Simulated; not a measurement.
polar orthorhombic HfO2 (0 1 0) on alpha cristobalite (0 0 1) (film strained to the substrate, faces as cut)

A periodic stack without vacuum, polar orthorhombic HfO2 (0 1 0) on alpha cristobalite (0 0 1) (film strained to the substrate, faces as cut): substrate slab Si8O14, film O20Hf8, surface cells [[0, 1], [-1, 0]] and [[0, -1], [1, 0]], film strained by -4.0 and -0.4 %, faces Si/Si and O/O as cut (like faces can put a slab off its formula).

The start was prepared with a machine-learned potential, and the result is one local minimum, with the in-plane cell held and forces under 0.04 eV/Å; the film can end far from its bulk form.

Level of theory: PBE (plane waves to 420 eV, PAW). Spin–orbit coupling is left out; the runs are not spin-polarised; PBE gaps are too small against experiment. Its k-point mesh 5×5×1, Fermi–Dirac width 0.05 eV.

```
Quantity                                                                                   Result
--------------------------------------------------------------------------------  ---------------
interface area                                                                            25.9 Å²
period                                                                                    26.05 Å
gaps between the outermost planes at the two interfaces                           0.72 and 0.87 Å
O–Si contacts across the interfaces within 1.22 times the sum of covalent radii    4, mean 1.65 Å
Hf–Si contacts across the interfaces within 1.22 times the sum of covalent radii   3, mean 3.33 Å
```

```xyz
50
Lattice="5.0823 -0.0009 0.1423 -0.0006 5.0823 0.1473 2.4488 -1.3466 26.1057" Properties=species:S:1:pos:R:3 pbc="T T T"
Si     1.0193     1.8175     4.1980
Si     3.7714     4.4737     0.6805
Si     3.6184     1.8958     2.4387
Si     1.0210     4.3088     6.1090
O      1.4376     3.0294     5.2041
O      2.2977     1.4372     3.2752
O      3.2294     3.2154     1.5716
O      4.8267     2.2959     3.4587
O      0.5880     5.5822     5.2033
O      4.1183     0.6306     1.5471
Si     0.7402     1.5349    11.5454
Si     3.5141     4.3190     8.0202
Si     3.3380     1.7090     9.7832
Si     0.8693     4.0213    13.4777
O      1.1563     2.6974    12.5967
O      1.9487     1.2603    10.5017
O      3.0509     3.0698     8.9544
O      4.4698     1.9862    10.9225
O     -0.2352     3.8911     7.0615
O      0.4782     0.1438    12.3502
O      2.2996     4.7279     7.0273
O      3.8614     0.5192     8.8157
O      2.4186     3.2406    15.2645
O      5.0134     3.7445    14.9050
O      4.6635     1.1841    15.0489
O      2.3588    -0.7322    14.1017
Hf     3.5590    -0.1662    15.9555
Hf     5.6762     2.3109    16.3625
Hf     5.7458    -0.2768    18.7351
Hf     3.1582     2.0460    18.7453
O      2.3958     2.8177    20.5060
O      4.8662    -1.0875    20.3332
O      4.9395     1.4983    19.8381
O      2.4011     0.3002    19.5399
O      4.5285     0.8820    17.5289
O      7.0905     0.8699    16.9844
O      6.7654     3.2253    18.0610
O      4.3154     3.4783    17.4730
Hf     3.0528    -0.5815    21.4278
Hf     5.5934     2.2716    21.6016
Hf     5.5580    -0.2894    23.8868
Hf     3.0473     1.9079    24.0311
O      7.5213     2.6478    25.9330
O      5.1149    -1.3821    25.5641
O      4.8526     1.3682    24.8295
O      7.3882     0.1391    24.7712
O      4.2973     0.7872    22.4359
O      6.8386     0.8424    22.4542
O      6.8654     3.3813    23.0496
O      4.3109     3.3371    22.9225
```
